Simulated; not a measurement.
Hypothetical P6_3/mmc SnSe2: element substitutions

The reference is SnSe₂ in the 2H-MoS2 type structure (space group P6_3/mmc, No. 194; a hypothetical phase, not in the database extracts checked; Se–Sn–Se layers stacked along the Cartesian z axis, with short Se–Se contacts of 3.09 Å between them).

```
SnSe2
1.0
    3.76961     0.00000     0.00000
   -1.88481     3.26458     0.00000
    0.00000     0.00000    11.29160
Sn Se
2 4
Direct
  0.33333   0.66667   0.25000
  0.66667   0.33333   0.75000
  0.33333   0.66667   0.59690
  0.66667   0.33333   0.09690
  0.66667   0.33333   0.40310
  0.33333   0.66667   0.90310
```

Each row replaces one element on all its sites; cell and atoms are relaxed.

Level of theory: plane-wave PAW DFT at the PBEsol-D3(BJ) level (unnamed code 420 eV), without spin-orbit coupling.

| variant | c/a ratio | shortest interatomic distance |
|---|---|---|
| base | 2.995 | 2.779 Å |
| Se → C | 3.852 | 1.593 Å |
| Sn → Sb | 3.076 | 2.822 Å |
| Sn → Ru | 3.399 | 2.464 Å |

Stability against distortions was not tested. As relaxed here, SnC2, SbSe2 and RuSe2 are hypothetical phases, not in the database extracts checked. All final runs are without spin polarisation. SnC2 left the parent's structure type on relaxing, though it kept the space group: its carbon atoms bonded to each other in buckled honeycomb sheets, so its shortest distance is a C–C bond, while in the other rows it is the metal–Se bond. RuSe2 has a high density of states at the Fermi level and may be magnetic at this level.
